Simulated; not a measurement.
Start of a relaxation of Li(Nb,Sb)O3 alloy cell Li2NbO6Sb (LiNbO3 type start), prepared with a machine-learned potential:

```xyz
20
Lattice="2.5947 -4.4942 0.0000 2.5932 1.4972 4.6376 -5.2063 -3.0059 4.6523" Properties=species:S:1:pos:R:3 pbc="T T T"
Li    -2.5896    -1.4981     5.4634
Li     2.5681    -1.4705     5.3990
Li     0.0109     0.0093     3.1372
Li     0.0021    -3.0378     7.7252
Sb    -0.0142    -0.0094     0.1268
Nb     0.0528    -2.9902     4.7027
Sb    -2.6184    -1.5106     2.4530
Nb     2.6347    -1.4504     2.3765
O     -0.6561    -4.5632     3.7328
O      1.9171    -0.0780     3.7502
O     -1.0242    -1.6736     3.7050
O     -1.0308    -4.6703     8.3703
O     -3.5008    -2.8409     3.7464
O      1.6500    -2.8132     3.7242
O      0.8826    -4.2978     6.0764
O      0.9179    -1.2778     1.4067
O      0.6379    -1.5488     6.0442
O     -1.9700    -6.0473     6.0312
O      0.9871    -4.6026     1.4202
O     -1.6198    -3.1615     6.0504
```

Method: PBE (plane waves to 420 eV, PAW). Spin–orbit coupling is left out; the runs are not spin-polarised. Its k-point mesh 4×4×3, Fermi–Dirac width 0.01 eV.

Held fixed: nothing of the cell; free forces relaxed under 0.03 eV/Å.

### Question
What does it relax into, and how much energy is released?

### Answer
The energy falls by 0.047 eV, and the end has space group Pc, which the start had and the run cannot lower.

```xyz
20
Lattice="2.5894 -4.4850 0.0000 2.5884 1.4944 4.6055 -5.2146 -3.0107 4.6336" Properties=species:S:1:pos:R:3 pbc="T T T"
Li    -2.6055    -1.4973     5.4227
Li     2.5592    -1.4864     5.3929
Li     0.0079    -0.0024     3.1059
Li    -0.0256    -3.0308     7.7097
Sb    -0.0131    -0.0129     0.1252
Nb     0.0597    -2.9839     4.6699
Sb    -2.6250    -1.5103     2.4420
Nb     2.6425    -1.4360     2.3531
O     -0.6727    -4.5397     3.7154
O      1.9145    -0.0808     3.7148
O     -1.0275    -1.6789     3.6949
O     -1.0518    -4.6720     8.3129
O     -3.5084    -2.8377     3.7316
O      1.6307    -2.8068     3.7063
O      0.8694    -4.2919     6.0315
O      0.9288    -1.2923     1.3986
O      0.6247    -1.5545     5.9961
O     -1.9857    -6.0407     6.0117
O      0.9849    -4.5991     1.4149
O     -1.6333    -3.1747     6.0231
```
